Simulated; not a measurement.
Start from Zr₃N₄ (space group I-43d, No. 220; a = 6.703 Å).

Structures relaxed with PBEsol (PAW; 420 eV plane waves; no SOC).

Base:

Simulated powder pattern, Mo Kα, λ = 0.71073 Å (kinematic, ideal powder, no thermal factors, no anomalous dispersion; the 8 strongest lines at most, above 2 %, up to 2θ = 40°):

```csv
2θ (°),I/Imax (%),hkl
14.92,100,(211)
17.25,9.1,(220)
19.30,63,(310)
22.88,37,(321)
27.43,32,(420)
28.80,21,(332)
31.37,28,(431)
38.15,27,(611)
```

Now apply this change: a hydrostatic pressure of 10 GPa.

After the change:

Simulated powder pattern, Mo Kα, λ = 0.71073 Å (kinematic, ideal powder, no thermal factors, no anomalous dispersion; the 8 strongest lines at most, above 2 %, up to 2θ = 40°):

| 2θ (°) | d (Å) | I/Imax (%) | hkl |
|---|---|---|---|
| 15.11 | 2.703 | 100 | (211) |
| 17.46 | 2.341 | 9.5 | (220) |
| 19.54 | 2.094 | 62 | (310) |
| 23.17 | 1.770 | 37 | (321) |
| 27.77 | 1.481 | 32 | (420) |
| 29.16 | 1.412 | 21 | (332) |
| 31.76 | 1.299 | 28 | (431) |
| 38.64 | 1.074 | 27 | (611) |

The indices refer to the base's conventional cell; one index is shown for lines that coincide.

Load acts through the strain it causes; cell and atoms are relaxed under it. No phonon test of stability was made. No other phases were tried under pressure.
